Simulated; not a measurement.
(ZnS)6/(CdS)6 wurtzite (0001) superlattice on CdS -1.0% (ZnS held in this type, which need not be the stable form)

A (0001) superlattice of 6 layers of ZnS and 6 of CdS (both in the wurtzite type), in-plane lattice that of CdS strained by -1 %; the cell holds Zn6S12Cd6 (ZnS held in this type, which need not be the stable form). Offsets are the edge of CdS less that of ZnS.

Methods: PBE (plane waves to 420 eV, PAW); HSE06 (plane waves to 420 eV, PAW). Geometries and values that name no level are of the first. Spin–orbit coupling is left out; PBE gaps are too small against experiment. Its k-point mesh 9×9×1, Fermi–Dirac width 0.01 eV. HSE06 ran on meshes of its own (6×6×4, 6×6×3); its edges and gaps are taken over the mesh and over extra points off it, mostly where PBE has its edges.

The period is 38.78 Å and the in-plane lattice vector is 4.154 Å. The strain of bulk ZnS held on this lattice, in plane and along the normal comes out as +8.05 %, then -4.19 % and the strain of bulk CdS held on this lattice, in plane and along the normal comes out as -1.00 %, then +0.87 %. The PBE gap of the superlattice over the mesh and listed points off it is 1.24 eV and the slope of the mean potential energy in ZnS is -0.4 MV/cm × e. The slope of the mean potential energy in CdS is +0.6 MV/cm × e. The valence offset, CdS less ZnS (PBE) comes out as +0.07 eV. The conduction offset, CdS less ZnS (PBE) comes out as -0.30 eV, the alignment (PBE) is type I (straddling) and the valence offset, CdS less ZnS (HSE06 edges on the PBE line-up) comes out as +0.11 eV. The conduction offset, CdS less ZnS (HSE06 edges on the PBE line-up) comes out as -0.38 eV. The alignment (HSE06 edges on the PBE line-up) comes out as type I (straddling).

```xyz
24
Lattice="4.1543 0.0000 0.0000 -2.0772 3.5978 0.0000 0.0000 0.0000 38.7803" Properties=species:S:1:pos:R:3 pbc="T T T"
Zn     0.0000     2.3985    -0.1346
S      0.0000     2.3985     2.2287
Zn     2.0772     1.1993     2.8810
S      2.0772     1.1993     5.2468
Zn     0.0000     2.3985     5.9006
S      0.0000     2.3985     8.2659
Zn     2.0772     1.1993     8.9194
S      2.0772     1.1993    11.2846
Zn     0.0000     2.3985    11.9391
S      0.0000     2.3985    14.3040
Zn     2.0772     1.1993    14.9526
S      2.0772     1.1993    17.3125
Cd     0.0000     2.3985    18.1852
S      0.0000     2.3985    20.7491
Cd     2.0772     1.1993    21.6312
S      2.0772     1.1993    24.1942
Cd     0.0000     2.3985    25.0761
S      0.0000     2.3985    27.6396
Cd     2.0772     1.1993    28.5216
S      2.0772     1.1993    31.0851
Cd     0.0000     2.3985    31.9665
S      0.0000     2.3985    34.5297
Cd     2.0772     1.1993    35.4150
S      2.0772     1.1993    37.9868
```
